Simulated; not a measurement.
Zinc-blende CaO (model structure), treated with PBE (PAW).

Run with plane-wave cutoff 500 eV, 14×14×14 k mesh, Fermi–Dirac smearing 0.05 eV, scalar-relativistic PAW data made under PBE.

Cell (relaxed at this level):

```xyz
2
Lattice="0.0000 2.6216 2.6216 2.6216 0.0000 2.6216 2.6216 2.6216 0.0000" Properties=species:S:1:pos:R:3 pbc="T T T"
Ca     0.0000     0.0000     0.0000
O      1.3108     1.3108     1.3108
```

Question: What does this level give for the band gap?

Answer: 
* **band gap**: 3.28 eV (on the SCF k mesh)

Note: the cell keeps the symmetry of its start, so it can be a saddle point.

Computed values are for the static lattice.

It cost about 17 core-seconds (a rough figure) of CPU time.

A model structure was made by putting elements into a prototype or built by hand; it is no filed structure, need not be a known phase, and can be a saddle point held by its symmetry.
